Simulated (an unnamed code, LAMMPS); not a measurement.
**Si lens of 21 atoms, radius 0.65 nm, coherent in Ge, 5x5x5 cubic cells at the host's lattice parameter**

Cell 28.80 × 28.80 × 28.80 Å, Si21Ge979, 1000 atoms. Prepared with Tersoff's 1989 multicomponent potential (SiCGe.tersoff) run with LAMMPS: minimisation in the fixed cell, which is too wide for this potential and leaves it under a tension of 3.8 GPa (0.2 GPa by DFT in the same cell).

That structure was relaxed on with PBE, support functions at accuracy medium on the grid of 370 eV (unnamed code). Basis: localised support functions (accuracy medium) on a full density matrix. k-points: zone centre alone; occupations: Fermi-Dirac, 0.010 eV; spin polarisation not allowed. No spin-orbit coupling.

### Question
What does DFT change in the classical structure?

### Answer
The energy falls by 0.6 meV an atom over 3 steps; atoms move by 0.009 Å root mean square, 0.04 Å at most.
```tsv
quantity	classical minimum	after DFT steps
4-fold atoms (%)	100.0	100.0
spread of bond angles (°)	0.3	0.5
```
